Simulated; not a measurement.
Consider CdTe in the zinc blende structure (space group F-43m, No. 216).

```yaml
crystal:
  lattice:
    - [0.00000, 3.24460, 3.24460]
    - [3.24460, 0.00000, 3.24460]
    - [3.24460, 3.24460, 0.00000]
  atoms:
    - { symbol: Te, position: [0.75000, 0.75000, 0.75000] }
    - { symbol: Cd, position: [0.00000, 0.00000, 0.00000] }
```

Levels (PAW): PBEsol (420 eV, spin-orbit coupling left out); HSE06 (420 eV, scalar-relativistic without spin-orbit coupling).

The geometry is relaxed with PBEsol.

```
Quantity           Value
---------------  -------
PBEsol band gap  0.65 eV
```

Q: What does HSE06 give at this geometry for the band gap?

A: The band gap increases by 0.97 eV, from 0.65 eV to 1.62 eV.

Single points use the geometry relaxed with PBEsol. With Te present, leaving out spin-orbit coupling can change the band edges. No phonon test of stability was made.
